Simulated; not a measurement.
Adsorption energy and surface dipole of F on monolayer 1H WS2, one in a 3x3 cell, started at the site 'top S', worked from the runs' numbers; total energies count from the potentials' own zero.

Host crystal: monolayer 1H WS2, with a band gap (PBE, scalar-relativistic without spin-orbit coupling).

Computed with RPBE, at the PBE geometry (plane waves to 420 eV, PAW).

Set-up: 28 atoms; mesh 2x2x1; 0.01 eV smearing; dipole correction on; single point; on the structure that PBE left under its start's symmetry; spin-polarised, ending with about 1.0 μB a cell; orders that need a larger cell were not tried, no spin-orbit, no U, no dispersion correction. The program's check for a lower electronic state was not made. At the end it is bonded to S. In PBE it is, or lies within 0.03 eV of, the lowest of the starts that converged; the order may differ at this level.

```
quantity                                                             value
----------------------------------------------------------  --------------
slab with the adsorbate                                     -110707.637 eV
clean slab, same cell and mesh                              -109899.553 eV
reference, ½ F2(g)                                             -807.793 eV
area of the cell                                                  79.19 Å²
change of the step from the bottom to the top vacuum level        0.693 eV
```

Problem. What is the adsorption energy against this reference?

Solution. E(slab + adsorbate) − E(slab) − E(reference) = -0.29 eV, so in this state the adsorbate is more stable than in the reference, at a coverage of 1.26 a nm².

Problem. What dipole does adsorption add to the slab along the outward normal (Helmholtz relation, ε₀ = 0.005526 e/(V·Å))?

Solution. p = −ε₀·A·ΔV = -0.303 e·Å = -1.46 D; its negative end points to the vacuum, which raises the vacuum level.
